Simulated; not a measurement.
A relaxation of the atoms of a (101) slab of Yb (cut from a parent of space group no. 225; 8 atoms in the cell) with the program.

Level of theory: PBE, PAW files (plane waves).

```yaml
crystal:
  lattice:
    - [5.33100, 0.00000, 0.00000]
    - [0.00000, 7.53917, 0.00000]
    - [0.00000, 0.00000, 21.77980]
  atoms:
    - { symbol: Yb, position: [0.00000, 0.62500, 0.45577] }
    - { symbol: Yb, position: [0.50000, 0.37500, 0.36731] }
    - { symbol: Yb, position: [0.00000, 0.12500, 0.45577] }
    - { symbol: Yb, position: [0.50000, 0.87500, 0.36731] }
    - { symbol: Yb, position: [0.00000, 0.12500, 0.63269] }
    - { symbol: Yb, position: [0.50000, 0.87500, 0.54423] }
    - { symbol: Yb, position: [0.00000, 0.62500, 0.63269] }
    - { symbol: Yb, position: [0.50000, 0.37500, 0.54423] }
```

Reference input (self-consistent single point, DFT, PBE, plane waves, PAW files): basis.ecutwfc = 420 eV; kpoints.mp_grid.grid = 8 5 1; hamiltonian.xc = pbe; hamiltonian.pseudopotentials = {kind: paw} (the program's default PAW files); scf.occupations.method = gaussian; scf.occupations.width = 0.1 eV. This run's input differs from it in these lines:

```diff
@@ -23,2 +23,3 @@
   occupations: { method: gaussian, width: 0.1 eV }
+relax: {}
 output:
```

Output (repeated stretches shortened):

```
   [... SCF lines of the steps left out ...]
relax step   1: F+E_penalty+E_count = -110359.54661689 eV  Δ(F+E_penalty+E_count) = +0.000e0 eV  max|allowed force component| = 2.033e-1 eV/Å  Δτ_max = 0.0000 Å  (18 SCF iters, dr2 threshold 2.50e-6 eV, accepted)
relax step   2: F+E_penalty+E_count = -110359.60974157 eV  Δ(F+E_penalty+E_count) = -6.312e-2 eV  max|allowed force component| = 1.024e-1 eV/Å  Δτ_max = 0.0644 Å  (12 SCF iters, dr2 threshold 2.58e-6 eV, accepted)
relax step   3: F+E_penalty+E_count = -110359.63253015 eV  Δ(F+E_penalty+E_count) = -2.279e-2 eV  max|allowed force component| = 4.444e-2 eV/Å  Δτ_max = 0.0586 Å  (15 SCF iters, dr2 threshold 6.56e-7 eV, accepted)
relax step   4: F+E_penalty+E_count = -110359.63527906 eV  Δ(F+E_penalty+E_count) = -2.749e-3 eV  max|allowed force component| = 4.895e-3 eV/Å  Δτ_max = 0.0251 Å  (11 SCF iters, dr2 threshold 3.72e-7 eV, accepted)
relax step   5: F+E_penalty+E_count = -110359.63527923 eV  Δ(F+E_penalty+E_count) = -1.680e-7 eV  max|allowed force component| = 4.921e-3 eV/Å  Δτ_max = 0.0000 Å  (5 SCF iters, accepted)
the relaxation is at rest under the 16 symmetry operations that the run kept from its start: a minimum is not shown …
Stability not checked: this state was not tested for a lower state beside it, because too few of the mixer's solves of this state at the end of the SCF gave a …
Free energy (F): -110359.635279 eV
Internal energy: -110359.589898 eV  (E = F + TS)
E sigma→0 (E₀):  -110359.612589 eV
Entropy (-TS):   -0.045381 eV (-5.673 meV/atom)
Fermi energy:    1.801109 eV
--- Forces (eV/Å), atoms counted from 1 ---
  atom   1  Yb     0.00000000    -0.00000000    -0.00492113
   [... lines left out ...]
    - { symbol: Yb, position: [0.5, 0.875, 0.37410975682036274] }
    - { symbol: Yb, position: [1.5414416489507063e-18, 0.12500000000000003, 0.6258902431796374] }
    - { symbol: Yb, position: [0.5, 0.875, 0.5395421467500304] }
    - { symbol: Yb, position: [1.5414416489507063e-18, 0.6250000000000001, 0.6258902431796374] }
    - { symbol: Yb, position: [0.5, 0.37500000000000006, 0.5395421467500304] }
```

The run converged. 

Summary of the result:
- Free energy E − TS (on the zero of these files): -110359.6353 eV
- Fermi level (on the code's own zero): 1.80 eV
- Pressure averaged over the cell with its vacuum: -0.26 GPa
- Largest force (vector length): 0.005 eV/Å
- Relaxation steps: 5

The starting cell comes from a database of computed structures (which also holds hypothetical and non-ambient phases and stackings), without a prior relaxation at this level. The slab is cut from that crystal, and its faces start unrelaxed. Its lattice was rescaled in the plane by a random factor within 2.5 % of one. Spin polarisation is off. The relaxation keeps the symmetry of its start, so its end need not be a minimum.

Cost on one core of a shared machine: roughly 9 min.

Keys are those of the program.
